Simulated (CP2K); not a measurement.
Input and output of a relaxation of cell and atoms for LiBr (Fm-3m, 2 atoms in the cell) (CP2K).

Method: PBE, GPW, DZVP-MOLOPT-SR-GTH basis, GTH-PBE potentials (GTH_POTENTIALS) run with CP2K 2026.2.

```
CELL_PARAMETERS angstrom
      3.90322     0.00000     0.00000
      1.95161     3.38029     0.00000
      1.95161     1.12676     3.18696
ATOMIC_POSITIONS crystal
  Li 0.00000 0.00000 0.00000
  Br 0.50000 0.50000 0.50000
```

Reference input (self-consistent single point, DFT PBE, GPW, DZVP-MOLOPT-SR-GTH basis, GTH-PBE potentials (GTH_POTENTIALS)): CUTOFF = 400 Ry; REL_CUTOFF = 40 Ry; SMEAR/METHOD = FERMI_DIRAC; ELECTRONIC_TEMPERATURE = 232.09 K; KPOINTS/SCHEME = MONKHORST-PACK 10 10 10; GAMMA_CENTERED = T; XC_FUNCTIONAL = PBE; Li/BASIS_SET = DZVP-MOLOPT-SR-GTH-q3; Li/POTENTIAL = GTH-PBE-q3; Br/BASIS_SET = DZVP-MOLOPT-SR-GTH-q7; Br/POTENTIAL = GTH-PBE-q7; METHOD = GPW. This run's input differs from it in these lines:

```diff
@@ -2,3 +2,3 @@
   PROJECT scf
-  RUN_TYPE ENERGY_FORCE
+  RUN_TYPE CELL_OPT
   PRINT_LEVEL LOW
@@ -14,2 +14,3 @@
       EPS_DEFAULT 1E-10
+      EXTRAPOLATION USE_GUESS
     &END QS
@@ -22,3 +23,3 @@
       SCF_GUESS ATOMIC
-      EPS_SCF 1E-6
+      EPS_SCF 1E-7
       MAX_SCF 100
@@ -89,2 +90,20 @@
 &END FORCE_EVAL
+&MOTION
+  &CELL_OPT
+    OPTIMIZER BFGS
+    MAX_ITER 60
+    MAX_FORCE 4E-4
+    RMS_FORCE 3E-4
+    EXTERNAL_PRESSURE [GPa] 0
+    PRESSURE_TOLERANCE [bar] 200
+  &END CELL_OPT
+  &PRINT
+    &CELL ON
+    &END CELL
+    &RESTART OFF
+    &END RESTART
+    &RESTART_HISTORY OFF
+    &END RESTART_HISTORY
+  &END PRINT
+&END MOTION
```

Output (repeated stretches shortened):

```
 SCF WAVEFUNCTION OPTIMIZATION

  Step     Update method      Time    Convergence         Total energy    Change
     1 NoMix/Diag. 0.20E+00      -     0.86541262       -21.0289395923 -2.10E+01
     2 Broy./Diag. 0.20E+00      -     0.01293737       -20.8009972394  2.28E-01
     3 Broy./Diag. 0.20E+00      -     0.05626239       -20.9111554859 -1.10E-01
     4 Broy./Diag. 0.20E+00      -     0.00258856       -21.0208232976 -1.10E-01
     5 Broy./Diag. 0.20E+00      -     0.00197121       -21.0085088937  1.23E-02
     6 Broy./Diag. 0.20E+00      -     0.00033435       -21.0027901056  5.72E-03
   [... 2 lines left out ...]
     9 Broy./Diag. 0.20E+00      -     0.00004076       -21.0018209690 -4.17E-05
    10 Broy./Diag. 0.20E+00      -     0.00000329       -21.0018215982 -6.29E-07
    11 Broy./Diag. 0.20E+00      -     0.00000581       -21.0018404568 -1.89E-05
    12 Broy./Diag. 0.20E+00      -     0.00000007       -21.0018408239 -3.67E-07
  *** SCF run converged in    12 steps ***

  Overlap energy of the core charge distribution:               0.00000000000001
  Self energy of the core charge distribution:                -33.99242240875233
  Core Hamiltonian energy:                                      6.54772992358659
  Hartree energy:                                              10.93867174217109
  Exchange-correlation energy:                                 -4.49582008091968
  Electronic entropic energy:                                  -0.00000000000000
  Fermi energy:                                                 0.06914458458763

  Total energy:                                               -21.00184082391433
  Total energy (extrapolated to T->0):                        -21.00184082391433

   [... lines left out ...]
  Fermi energy:                                                 0.06909680365165
  Total energy:                                               -21.00184094845700
 OPT| Pressure deviation [bar]                                   1359.2756133315
 OPT| Pressure tolerance [bar]                                    200.0000000000
 OPT| Pressure is converged                                                   NO
  Fermi energy:                                                 0.06670507353660
  Total energy:                                               -21.00184423566468
 OPT| Pressure deviation [bar]                                     80.8156934431
 OPT| Pressure tolerance [bar]                                    200.0000000000
 OPT| Pressure is converged                                                  YES
   [... lines left out ...]
  Electronic entropic energy:                                  -0.00000000000000
  Fermi energy:                                                 0.06668251467355

  Total energy:                                               -21.00184423770418
  Total energy (extrapolated to T->0):                        -21.00184423770418

 ENERGY| Total FORCE_EVAL ( QS ) energy [hartree]            -21.001844237704177
```

The run converged. 

Summary of the result:
```
Quantity                                                                                                              Value
------------------------------------------------  -------------------------------------------------------------------------
Free energy E − TS                                                                                             -571.4893 eV
Top of the valence band (on the code's own zero)                                                                    0.58 eV
Gap on the k-point mesh                                                                                             4.83 eV
Pressure                                                                                                           0.01 GPa
Final cell                                        a = 3.908 Å, b = 3.908 Å, c = 3.908 Å, α = 60.06°, β = 60.04°, γ = 60.04°
Final volume per atom                                                                                              21.13 Å³
Relaxation steps                                                                                                          5
```

The starting cell comes from a database of computed structures (which also holds hypothetical and non-ambient phases and stackings), without a prior relaxation at this level. Its lattice was rescaled by a random factor within 2.5 % of one. The cell was relaxed without symmetry constraints: the small departure of its angles from 60° is a numerical artefact, not a real distortion of the cubic rock-salt crystal. Values carry the incompleteness of an atom-centred basis.

Cost on one core of a shared machine: roughly 2 min.
